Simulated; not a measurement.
# A constructed model of the (110) surface of bcc Mo, a layer of Rh in place of the third plane (bottom of the slab: a bare face, its two planes held)

Method: PBE (plane waves to 420 eV, PAW).

Model: 6-atom slab, 11.0 Å thick at the start with caps and adatoms (thin: gaps and levels are the slab's own), 14x14x1 mesh, Fermi-Dirac 0.1 eV, dipole correction, 2 atoms held, the rest relaxed from a start with bulk Mo's plane spacings, but shorter ones on both sides of the Rh plane (the energy released is counted from there); held to the start's symmetry, so lower structures may exist; no spin, no spin-orbit, no U. In PBE it is, or lies within 0.01 eV a 1x1 cell of, the lowest of the 2 structures of its composition computed so far; larger cells were not tried.

```json
{
  "work_function_of_the_top_face": "4.51 eV",
  "energy_released_by_relaxation": "0.058 eV",
  "cost": "roughly 2.2 core-minutes"
}
```
